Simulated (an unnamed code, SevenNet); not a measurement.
Cohesive energy of fluorite SrF2: levels of theory against measurement

Reference value: 5.34 ± 0.03 eV/atom (worked out here from tabulated enthalpies at 298 K, copied from a table, unchecked, brought to a static lattice with a Debye model, atoms in their spin–orbit ground levels; inputs from the CRC Handbook).

| level (code) | value (eV/atom) | cell (Å³/atom) |
|---|---|---|
| SevenNet-l3i5 | 4.50 | 16.78 |
| LDA (unnamed code) | 5.96 | 15.14 |
| PBE (unnamed code) | ___ | 16.75 |
| RPBE (unnamed code) | 4.95 | 17.67 |
| PBE-D4 (unnamed code) | 5.34 | 16.49 |
| r²SCAN (unnamed code) | 5.42 | 16.18 |
| r²SCAN-D4 (unnamed code) | ___ | 16.09 |
| LC-ωPBE (unnamed code) | 5.37 | 16.43 |
| Hartree–Fock (unnamed code) | ___ | 16.92 |

**Question.** What belongs in the gaps?

**Answer.** 
- PBE (unnamed code), value (eV/atom): 5.24
- r²SCAN-D4 (unnamed code), value (eV/atom): 5.47
- Hartree–Fock (unnamed code), value (eV/atom): 4.13

Errors against the reference: SevenNet-l3i5 -0.84 eV/atom, LDA +0.62 eV/atom, PBE -0.10 eV/atom, RPBE -0.39 eV/atom, PBE-D4 0.00 eV/atom, r²SCAN +0.08 eV/atom, r²SCAN-D4 +0.13 eV/atom, LC-ωPBE +0.03 eV/atom, Hartree–Fock -1.21 eV/atom.

Leaving aside SevenNet-l3i5 (doubt noted below): Once the reference is moved by up to 0.20 eV/atom (a margin picked here for doubts on the reference and the settings) and values within 0.03 eV/atom count as equal, the nearest can be PBE-D4 (0.00 eV/atom), LC-ωPBE (+0.03 eV/atom), r²SCAN (+0.08 eV/atom), PBE (-0.10 eV/atom) or r²SCAN-D4 (+0.13 eV/atom). Among them Hartree–Fock (-1.21 eV/atom) misses by most.

Free atoms are spin-polarised, in the lowest state found; at levels without +SOC their spin–orbit coupling is left out.  SevenNet-l3i5: free atoms can lie outside what these potentials were trained on. Each level is taken at its own relaxed cell. Cutoffs and k meshes differ between the levels. The unnamed code's density-functional and Hartree–Fock values are scalar-relativistic unless marked +SOC, with PAW data made under PBE.

Machine-learned potentials (SevenNet-l3i5) are trained on DFT data: a solid inside that data is no test of them.

Differences are worked out from the printed values.
